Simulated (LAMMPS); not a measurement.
SiC (zinc blende) at 4060 K and zero pressure, started from the melt, with several potentials, in cells of their own sizes.

Interatomic potentials used:
- MEAM SiC.meam: classical MD, pair style meam, file SiC.meam (LAMMPS)
- SiC.edip: classical MD, pair style edip/multi, file SiC.edip (LAMMPS)
- SiC.gw: classical MD, pair style gw, file SiC.gw (LAMMPS)
- SiC.vashishta: classical MD, pair style vashishta, file SiC.vashishta (LAMMPS); P. Vashishta, R. K. Kalia, A. Nakano, and J. P. Rino. J. Appl. Phys. 101, 103515 (2007).
- SiCGe.tersoff-Si(D)-C: classical MD, pair style tersoff, file SiCGe.tersoff (SiCGe.tersoff-Si(D)-C) (LAMMPS); Tersoff, Phys Rev B, 39, 5566 (1989)
- SiC_Erhart-Albe.tersoff: classical MD, pair style tersoff, file SiC_Erhart-Albe.tersoff (LAMMPS); Erhart and Albe, Phys Rev B, 71, 035211 (2005)

```csv
potential,state,volume,"first peak of g(r), C-Si",coordination number of C by Si,self-diffusion coefficient of C (not corrected for cell size),viscosity,mean phonon frequency,rough cost (ms per atom and simulated ps)
SiC.edip,liquid,15.77 ± 0.06 Å³/atom,"1.98 Å, height 2.9",2.45 (counted to 2.54 Å),(2.15 ± 0.04) × 10^-4 cm²/s,0.73 ± 0.01 mPa s,14.3 THz,1 to 3
MEAM SiC.meam,liquid,13.27 ± 0.02 Å³/atom,"2.12 Å, height 3.9",3.82 (counted to 2.74 Å),(6.5 ± 0.2) × 10^-5 cm²/s,5.2 ± 0.5 mPa s,19.4 THz,3 to 10
SiC.gw,liquid,12.874 ± 0.008 Å³/atom,"1.91 Å, height 4.7",3.43 (counted to 2.46 Å),(8.5 ± 0.2) × 10^-5 cm²/s,-,15.9 THz,3 to 10
SiCGe.tersoff-Si(D)-C,liquid,15.09 ± 0.05 Å³/atom,"1.87 Å, height 2.9",1.58 (counted to 2.38 Å),(1.47 ± 0.08) × 10^-5 cm²/s,12 ± 2 mPa s,18.8 THz,3 to 10
SiC_Erhart-Albe.tersoff,liquid,17.1 ± 0.1 Å³/atom,"1.88 Å, height 3.5",1.77 (counted to 2.42 Å),(1.43 ± 0.03) × 10^-5 cm²/s,12.8 ± 0.8 mPa s,18.0 THz,3 to 10
SiC.vashishta,liquid,17.32 ± 0.05 Å³/atom,"1.86 Å, height 4.9",-,(2.7 ± 0.1) × 10^-4 cm²/s,1.07 ± 0.09 mPa s,11.3 THz,3 to 10
```

Costs are rough: whole-run CPU time with set-up and analysis, from shared machines, in bands a factor of about three wide.

Caution: at ambient pressure real SiC sublimes or decomposes before or as it melts, so this liquid is the model's.

Caution (rows SiC.edip; SiCGe.tersoff-Si(D)-C; SiC_Erhart-Albe.tersoff; SiC.vashishta): a run this short can hold a crystal over, or a liquid under, the potential's own melting point, which these runs don't give.

States go by the mean squared displacement: a species diffuses where it passes 1.5 Å², still rises and gives D over 1e-6 cm²/s; a crystal has left its structure where atoms lie 0.35 Å off their sites on average or a cubic box changes its shape by 3 %, or the axial ratios of another lie 8 % off the starting cell's, which the potential's own relaxation can also do.

Errors of D are the spread over four groups of atoms in one short run; a floor of about 5 %, a picked value, is safer.

The ± values are statistical; the model's systematic error is not in them.
